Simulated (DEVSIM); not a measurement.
Device: TaN/Ta2O5/n-InP capacitor, at 300 K.

| layer (left to right) | material | thickness (nm) | Nd (cm⁻³) |
|---|---|---|---|
| 1 | Ta2O5 | 20.0 | - |
| 2 | InP | 16000 | 1.5e15 |

Metal gate on the left, work function 4.4 eV. Fixed charge at the semiconductor interface 0 cm⁻² (in units of +e); no interface traps.

The device is made up for the run: typed textbook-type constants, with dimensions and the other settings drawn at random. Values at 300 K.

```tsv
parameter	Ta2O5	InP
gap (eV)	4.4	1.344
affinity (eV)	3.3	4.38
permittivity	24	12.5
Nc (cm⁻³)	-	5.7e17
Nv (cm⁻³)	-	1.1e19
```

Simulated with DEVSIM: 1D Poisson equation in equilibrium, Boltzmann statistics, complete ionisation; no quantum confinement or tunnelling. Metal contacts follow the ideal Schottky-Mott rule: no Fermi-level pinning, no interface dipoles.

Tabulate band edges, carrier densities and field at -0.8 V on the gate.

Energies count from the Fermi level of the right contact; mesh points crowd at the junctions.

| x (μm) | Ec (eV) | Ev (eV) | n (cm⁻³) | p (cm⁻³) | field (V/cm) |
|---|---|---|---|---|---|
| 0.000 | 1.900 | -2.500 | < 1e2 | < 1e2 | -8600 |
| 0.001819 | 1.898 | -2.502 | < 1e2 | < 1e2 | -8600 |
| 0.006146 | 1.895 | -2.505 | < 1e2 | < 1e2 | -8600 |
| 0.01409 | 1.888 | -2.512 | < 1e2 | < 1e2 | -8600 |
| 0.01900 | 1.884 | -2.516 | < 1e2 | < 1e2 | -8600 |
| 0.02047 | 0.802 | -0.542 | 19000 | 8.7e9 | -16000 |
| 0.02319 | 0.798 | -0.546 | 23000 | 7.3e9 | -16000 |
| 0.03516 | 0.778 | -0.566 | 48000 | 3.4e9 | -16000 |
| 0.06246 | 0.735 | -0.609 | 260000 | 6.4e8 | -16000 |
| 0.1354 | 0.627 | -0.717 | 1.6e7 | 1.0e7 | -14000 |
| 0.3304 | 0.397 | -0.947 | 1.2e11 | 1300 | -9700 |
| 1.148 | 0.154 | -1.190 | 1.5e15 | < 1e2 | -53 |
| 3.038 | 0.154 | -1.190 | 1.5e15 | < 1e2 | ≈ 0 |
| 8.020 | 0.154 | -1.190 | 1.5e15 | < 1e2 | ≈ 0 |
| 13.89 | 0.154 | -1.190 | 1.5e15 | < 1e2 | ≈ 0 |
| 15.22 | 0.154 | -1.190 | 1.5e15 | < 1e2 | ≈ 0 |
| 15.72 | 0.154 | -1.190 | 1.5e15 | < 1e2 | ≈ 0 |
| 15.91 | 0.154 | -1.190 | 1.5e15 | < 1e2 | ≈ 0 |
| 15.99 | 0.154 | -1.190 | 1.5e15 | < 1e2 | ≈ 0 |
| 16.01 | 0.154 | -1.190 | 1.5e15 | < 1e2 | ≈ 0 |
| 16.02 | 0.154 | -1.190 | 1.5e15 | < 1e2 | ≈ 0 |
| 16.02 | 0.154 | -1.190 | 1.5e15 | < 1e2 | ≈ 0 |
